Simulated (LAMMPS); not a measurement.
One boundary with several potentials: a symmetric tilt boundary about [111] in Si (diamond structure), boundary plane (52-7) of one grain on (25-7) of the other, Σ13.

The levels:
- MEAM AlSiMgCuFe.meam: classical force field (static), pair style meam, file AlSiMgCuFe.meam (LAMMPS); Jelinek, Groh, Horstemeyer, Houze, Kim, Wagner, Moitra and Baskes, Phys Rev B, 85, 245102 (2012)
- Si.edip: classical force field (static), pair style edip, file Si.edip (LAMMPS); Justo, Bazant, Kaxiras, Bulatov and Yip, Phys Rev B, 58, 2539 (1998)
- Si.tersoff.modc: classical force field (static), pair style tersoff/mod/c, file Si.tersoff.modc (LAMMPS)

```tsv
potential	energy	excess volume	lattice constant
Si.edip	0.956 J/m²	0.22 Å	5.430 Å
MEAM AlSiMgCuFe.meam	1.22 J/m²	0.23 Å	5.431 Å
Si.tersoff.modc	0.761 J/m²	0.03 Å	5.434 Å
```

Caution: the lowest energy was reached by under three starts, so a lower structure may have been missed.
